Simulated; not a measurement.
# How the cohesive energy of CsCl-type FeTi moves with the method

No measured value is used here.

| level (code) | value (eV/atom) | cell (Å³/atom) |
|---|---|---|
| LDA | 7.00 | 12.01 |
| PBE-D3(BJ) | 6.07 | 12.44 |
| r²SCAN+rVV10 | 5.16 | 12.59 |

Free atoms are spin-polarised, in the lowest state found; at levels without +SOC their spin–orbit coupling is left out.  Each level is taken at its own relaxed cell. Cutoffs differ between the levels. The program's density-functional and Hartree–Fock values are scalar-relativistic unless marked +SOC, with PAW data made under PBE.

The program is an electronic-structure code.
